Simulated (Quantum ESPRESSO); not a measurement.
Output of a Quantum ESPRESSO run (abridged):

```
     file Lu.pbe-spdn-kjpaw_psl.1.0.0.UPF: wavefunction(s)  5S 5P 5D renormalized
     file Au.pbe-n-kjpaw_psl.1.0.0.UPF: wavefunction(s)  6S 5D renormalized

     Message from routine setup:
     using ibrav=0 with symmetry is DISCOURAGED, use correct ibrav instead
     G-vector sticks info
     --------------------
     sticks:   dense  smooth     PW     G-vecs:    dense   smooth      PW
     Sum        2917    1285    451                64261    18945    3967

     bravais-lattice index     =            0
     lattice parameter (alat)  =       9.7158  a.u.
     unit-cell volume          =     398.8513 (a.u.)^3
     number of atoms/cell      =            3
     number of atomic types    =            2
     number of electrons       =        33.00
     number of Kohn-Sham states=           21
     kinetic-energy cutoff     =      50.0000  Ry
     charge density cutoff     =     450.0000  Ry
     scf convergence threshold =      1.0E-11
     mixing beta               =       0.7000
     number of iterations used =            8  plain     mixing
     Exchange-correlation= PBESOL
                           (   1   4  10   8   0   0   0)

     crystal axes: (cart. coord. in units of alat)
               a(1) = (  -0.354471   0.354471   0.865275 )
               a(2) = (   0.354471  -0.354471   0.865275 )
               a(3) = (   0.354471   0.354471  -0.865275 )

     reciprocal axes: (cart. coord. in units 2 pi/alat)
               b(1) = (  0.000000  1.410552  0.577851 )
               b(2) = (  1.410552  0.000000  0.577851 )
               b(3) = (  1.410552  1.410552  0.000000 )

     ./Lu.pbe-spdn-kjpaw_psl.1.0.0.UPF
     Pseudo is Projector augmented-wave + core cor, Zval = 11.0
     Shape of augmentation charge: PSQ
     Using radial grid of 1271 points,  6 beta functions with:
     Q(r) pseudized with 0 coefficients

     ./Au.pbe-n-kjpaw_psl.1.0.0.UPF
     Pseudo is Projector augmented-wave + core cor, Zval = 11.0
     Shape of augmentation charge: PSQ
     Using radial grid of 1279 points,  6 beta functions with:
     Q(r) pseudized with 0 coefficients

     atomic species   valence    mass     pseudopotential
     Lu               11.00   174.96680     Lu( 1.00)
     Au               11.00   196.96660     Au( 1.00)

     16 Sym. Ops., with inversion, found

   Cartesian axes

     site n.     atom                  positions (alat units)
         1        Lu     tau(   1) = (   0.0000000   0.0000000   0.0000000  )
         2        Au     tau(   2) = (   0.0000000   0.0000000   1.1489811  )
         3        Au     tau(   3) = (   0.0000000   0.0000000   0.5815685  )

     number of k points=   102  Gaussian smearing, width (Ry)=  0.0147

     Number of k-points >= 100: set verbosity='high' to print them.

     Dense  grid:    64261 G-vectors     FFT dimensions: (  72,  72,  72)

     Smooth grid:    18945 G-vectors     FFT dimensions: (  45,  45,  45)

     Initial potential from superposition of free atoms

     starting charge      32.9841, renormalised to      33.0000

     Self-consistent Calculation

     iteration #  1     ecut=    50.00 Ry     beta= 0.70
     Davidson diagonalization with overlap
     ethr =  1.00E-02,  avg # of iterations =  2.1

     total energy              =   -2188.13600849 Ry
     estimated scf accuracy    <       0.44485458 Ry

     iteration #  2     ecut=    50.00 Ry     beta= 0.70
     Davidson diagonalization with overlap
     ethr =  1.35E-03,  avg # of iterations =  3.7

     total energy              =   -2188.29150996 Ry
     estimated scf accuracy    <       0.54753699 Ry

     iteration #  3     ecut=    50.00 Ry     beta= 0.70
     Davidson diagonalization with overlap
     ethr =  1.35E-03,  avg # of iterations =  2.0

     total energy              =   -2188.37349643 Ry
     estimated scf accuracy    <       0.01191071 Ry

   [... 9 blocks of this kind left out ...]

     iteration # 13     ecut=    50.00 Ry     beta= 0.70
     Davidson diagonalization with overlap
     ethr =  2.70E-13,  avg # of iterations =  1.7

     total energy              =   -2188.38399177 Ry
     estimated scf accuracy    <          1.3E-11 Ry

     iteration # 14     ecut=    50.00 Ry     beta= 0.70
     Davidson diagonalization with overlap
     ethr =  1.00E-13,  avg # of iterations =  2.7

     End of self-consistent calculation

     Number of k-points >= 100: set verbosity='high' to print the bands.

     the Fermi energy is    14.2593 ev

!    total energy              =   -2188.38399177 Ry
     estimated scf accuracy    <          1.5E-12 Ry
     smearing contrib. (-TS)   =      -0.00126054 Ry
     internal energy E=F+TS    =   -2188.38273123 Ry

     The total energy is F=E-TS. E is the sum of the following terms:
     one-electron contribution =       8.43117942 Ry
     hartree contribution      =      28.43214677 Ry
     xc contribution           =    -119.29704485 Ry
     ewald contribution        =    -205.04106229 Ry
     one-center paw contrib.   =   -1900.90795027 Ry

     convergence has been achieved in  14 iterations

     Forces acting on atoms (cartesian axes, Ry/au):

     atom    1 type  1   force =     0.00000000    0.00000000    0.00000000
     atom    2 type  2   force =     0.00000000    0.00000000    0.00037793
     atom    3 type  2   force =    -0.00000000    0.00000000   -0.00037793

     Total force =     0.000534     Total SCF correction =     0.000000

          total   stress  (Ry/bohr**3)                   (kbar)     P=      -40.01
  -0.00025836  -0.00000000  -0.00000000          -38.01       -0.00       -0.00
  -0.00000000  -0.00025836  -0.00000000           -0.00      -38.01       -0.00
   0.00000000  -0.00000000  -0.00029921            0.00       -0.00      -44.02

   JOB DONE.
```

Problem. Write an input that gives this output.

Solution. Other spellings and defaults could give the same log, and not every line can be read from it. The input that was run (DFT, PBEsol, plane waves, PSlibrary PAW (PBE) pseudopotentials):

```fortran
&control
   calculation = 'scf',
   outdir = './tmp/',
   pseudo_dir = './',
   tprnfor = .true.,
   tstress = .true.,
/
&system
   ibrav = 0,
   nat = 3,
   ntyp = 2,
   ecutwfc = 50,
   ecutrho = 450,
   occupations = 'smearing',
   smearing = 'gauss',
   degauss = 0.0147,
   input_dft = 'pbesol',
/
&electrons
   conv_thr = 1.0e-11,
   mixing_beta = 0.7,
/
ATOMIC_SPECIES
Lu   174.9668  Lu.pbe-spdn-kjpaw_psl.1.0.0.UPF
Au   196.9666  Au.pbe-n-kjpaw_psl.1.0.0.UPF
ATOMIC_POSITIONS crystal
Lu    0.0000000000    0.0000000000    0.0000000000
Au    0.6639400000    0.6639400000    0.0000000000
Au    0.3360600000    0.3360600000    0.0000000000
K_POINTS automatic
10 10 10  0 0 0
CELL_PARAMETERS angstrom
  -1.8224700000     1.8224700000     4.4487050000
   1.8224700000    -1.8224700000     4.4487050000
   1.8224700000     1.8224700000    -4.4487050000
```

The starting cell comes from a database of computed structures (which also holds hypothetical and non-ambient phases and stackings), without a prior relaxation at this level. With a pressure of about -4 GPa the cell is away from its equilibrium volume at this level.
